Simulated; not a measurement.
Consider Li in the bcc (W type) structure (space group Im-3m, No. 229; a = 3.435 Å; relaxed with 0.1 eV smearing). Axes: x, y, z lie along the cube axes.

Method: PBE (PAW; 420 eV plane waves; without spin-orbit coupling).

Before the change:

| Item | Result |
|---|---|
| Volume per atom | 20.27 Å³ |

It is then changed as follows: biaxial strain −3.00 %, plane normal [001], relaxed out of plane (Cartesian); in-plane vectors clamped, the third vector and the atoms free.

Task: What does the calculation give for the in-plane stress after the change?

Result: The mean in-plane stress (compression positive) is 0.0 GPa.

Task: Estimate the effect on the volume per atom.

Result: The volume per atom remains 20.27 Å³.

No phonon test of stability was made.
